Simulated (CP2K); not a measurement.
Band structure of CuAu (P1, 2 atoms in the cell).

```yaml
crystal:
  lattice:
    - [2.85070, 0.00000, 0.00000]
    - [0.00000, 2.85070, 0.00000]
    - [0.00000, 0.00000, 3.58161]
  atoms:
    - { symbol: Cu, position: [0.49451, 0.49531, 0.50347] }
    - { symbol: Au, position: [0.00549, 0.00469, 0.99653] }
```

Method: PBE, GPW, DZVP-MOLOPT-SR-GTH basis, GTH-PBE potentials (GTH_POTENTIALS) in CP2K.

Settings: CUTOFF = 600 Ry; REL_CUTOFF = 60 Ry; SMEAR/METHOD = FERMI_DIRAC; ELECTRONIC_TEMPERATURE = 1160.45 K; KPOINTS/SCHEME = MONKHORST-PACK 9 9 7; XC_FUNCTIONAL = PBE; Cu/BASIS_SET = DZVP-MOLOPT-SR-GTH-q11; Cu/POTENTIAL = GTH-PBE-q11; Au/BASIS_SET = DZVP-MOLOPT-SR-GTH-q11; Au/POTENTIAL = GTH-PBE-q11; METHOD = GPW; EPS_DEFAULT = 1e-10; EXTRAPOLATION = USE_GUESS; NGRIDS = 5.

The starting cell comes from a database of computed structures (which also holds hypothetical and non-ambient phases and stackings), without a prior relaxation at this level. Its atoms were displaced at random from the sites of space group no. 123. Spin-orbit coupling is off. Spin polarisation is off. Values carry the incompleteness of an atom-centred basis.

Levels in eV from the Fermi level, bands 8 to 13:
```
point      8      9     10     11     12     13
-----  -----  -----  -----  -----  -----  -----
Γ      -2.20  -1.78  -1.55  -1.55   2.86   9.01
X      -3.02  -2.50  -2.27  -1.04  -0.49  10.80
M      -1.78  -1.41  -1.41   0.45   0.46   4.74
Z      -3.06  -2.43  -2.42  -2.34  -2.09  15.61
R      -1.87  -1.63  -1.59  -1.03  -1.01   2.60
A      -2.22  -1.97  -1.78   5.68   5.70   5.86
```

Bands cross the Fermi level along this path, so the cell is metallic at this level.

Higher empty bands are left out: an atom-centred basis made for the valence describes them poorly.
